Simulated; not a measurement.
## Li on the 1x1 (111) surface of fcc Ag, one in a 1x1 cell, started at the site 'top Ag'

Method: PBE (plane waves to 420 eV, PAW).

Model: slab of 4 Ag atoms plus the Li, 7.1 Å thick at the start under the adsorbate (thin: gaps and levels are the slab's own), 12x12x1 mesh, Fermi-Dirac 0.1 eV, dipole correction, 2 atoms held, the rest relaxed; held to the start's symmetry, so lower structures may exist; no spin, no spin-orbit, no U, no dispersion correction. At the end it is bonded to Ag. In PBE this state lies 0.27 eV over the lowest of the starts that converged ('hollow Ag-Ag-Ag over Ag at depth 4.7 Å').

- adsorption energy against an atom of bcc Li: 0.040 eV
- work function of the top face: 3.85 eV
- change of the work function: -0.60 eV
- change of the step from the bottom to the top vacuum level, against the clean slab: -0.60 eV
- energy released by relaxation: 0.038 eV
- height of the binding atom over the mean of the host atoms within 0.3 Å of the top one: 2.538 Å
- distance from the binding atom to the three nearest of the cell's four host atoms, each counted once at its nearest periodic image (further images of the top Ag lie nearer than the second entry): Ag at 2.54 Å, Ag at 5.22 Å, Ag at 7.49 Å
- largest move of a host atom: 0.02 Å
- cost: roughly 27 core-seconds

A negative adsorption energy means that the adsorbate is more stable on the surface than in its reference.
